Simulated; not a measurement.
Consider interstitial H in beta Si3N4, charge state +1. Computed with PBE, PAW (plane waves to 420 eV).

84-site cell at the relaxed PBE lattice, the Γ point alone, smearing 0.01 eV, spin-restricted, no finite-size correction. Static, classical nuclei. The charge state is imposed; whether it is stable for some Fermi level was not computed. Sites that were not tried may lie lower.

Barriers: single points on a 2×2×2 k-point mesh shifted by half a step along c at the bands' geometries.

A. one H atom jumps by itself; the atom moves 2.02 Å along (0.30, 0.20, 0.00) of the unit cell; the moving atom starts with neighbours N at 1.04; Si at 2.18 Å and ends with N at 1.04; Si at 2.18 Å; saddle order inconclusive, on a symmetry element.
B. one H atom jumps by itself; the atom moves 1.85 Å along (-0.03, 0.13, 0.50) of the unit cell; the moving atom starts with neighbours N at 1.04; Si at 2.18 Å and ends with N at 1.04; Si at 2.18 Å; saddle order first order.

A band can be held on a symmetry element, so unchecked saddle points there may be too high.

**Question.** Order them by forward barrier (lowest first) at the level PBE, PAW.

**Answer.** B (1.32 eV), A (2.35 eV)
